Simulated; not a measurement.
Start from C in the diamond structure (space group Fd-3m, No. 227; a = 3.572 Å). Axes: x, y, z lie along the cube axes.

Method: PBE, without spin-orbit coupling.

Strains are applied to the cell and any free atomic positions relax; under biaxial strain the out-of-plane vector relaxes too.

One change was made to it. Results:

| quantity | base | after |
|---|---|---|
| valence-band top at Γ (three highest levels, from the VBM) | 0.00, 0.00, 0.00 eV | 0.00, 0.00, -0.08 eV |
| shortest interatomic distance | 2.923 bohr | 2.881 bohr |

**Question.** Which of these changes matches the shifts?
(A) biaxial strain −0.83 %, plane normal [111], relaxed out of plane
(B) biaxial strain −0.42 %, plane normal [111], relaxed out of plane
(C) biaxial strain +2.08 %, plane normal [111], relaxed out of plane
(D) biaxial strain −1.67 %, plane normal [111], relaxed out of plane
(E) biaxial strain +0.83 %, plane normal [111], relaxed out of plane

**Answer.** D, biaxial strain −1.67 %, plane normal [111], relaxed out of plane. For comparison, the valence-band top at Γ in the other runs: biaxial strain −0.42 %, plane normal [111], relaxed out of plane gives 0.00, 0.00, -0.01 eV; biaxial strain −0.83 %, plane normal [111], relaxed out of plane gives 0.00, 0.00, -0.03 eV; biaxial strain +2.08 %, plane normal [111], relaxed out of plane gives 0.00, -0.01, -0.01 eV; biaxial strain +0.83 %, plane normal [111], relaxed out of plane gives 0.00, -0.02, -0.02 eV.

The levels and masses belong to the bands next to the band gap. Stability against distortions was not tested.
